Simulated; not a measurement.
The parent structure is SnTe in the rock salt structure (space group Fm-3m, No. 225; a = 6.3697 Å).

Level of theory: r2SCAN/PAW, no spin-orbit coupling.

One change was made to it. Results:

| quantity | base | after |
|---|---|---|
| shortest interatomic distance | 3.185 Å | 2.966 Å |
| band gap | 0.13 eV | zero |

Task: What was done to the base?
A) 15 GPa
B) 9 GPa
C) −1 GPa

Result: A, 15 GPa. For comparison, the band gap in the other runs: 9 GPa gives zero; −1 GPa gives 0.20 eV.

With Te present, leaving out spin-orbit coupling can shift gaps and masses markedly. Each relaxation kept the symmetry of its starting cell; stability was not tested. So far from ambient conditions the real material may have changed phase. A zero or small gap at this level can be the functional's error rather than a property of the material.
